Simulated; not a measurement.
The parent structure is BaTiO3 (space group P4mm, No. 99; a = 3.9722 Å, c = 4.1130 Å).

All numbers come from r2SCAN, no spin-orbit coupling.

Before the change:

| Property | Result |
|---|---|
| Gap between the host's bands | 2.23 eV |

One thing is altered: 1.30 electrons added to each cell, a density of 2.0×10^22 cm⁻³, with a uniform compensating background, the atoms relaxed at fixed cell, and a 300 K Fermi–Dirac width.

Problem. How does this affect the gap character?

Solution. The gap character doesn't change: it stays indirect, A → Γ.

Problem. What does the calculation give for the Fermi level from band edge after the change?

Solution. The Fermi level relative to the doped band's edge (positive inside the band; to 0.05 eV) is +1.10 eV.

Problem. What happens to the gap between the host's bands?

Solution. The gap between the host's bands rises by 1.40 eV, from 2.23 eV to 3.63 eV.

Problem. Estimate the effect on the largest internal atomic displacement.

Solution. The largest internal atomic displacement amounts to 0.128 Å. The atoms relax to the centrosymmetric P4/mmm structure, so the polar distortion is lost, and the gaps before and after belong to different atomic positions.

Charged cell with a jellium background: band edges are those of the host's band count, and energies are not comparable with the neutral cell. Relaxations can't break the symmetry they start with, and stability was not tested. No spin polarisation for BaTiO3. Labels are those of the standard path for the cell's own space group.
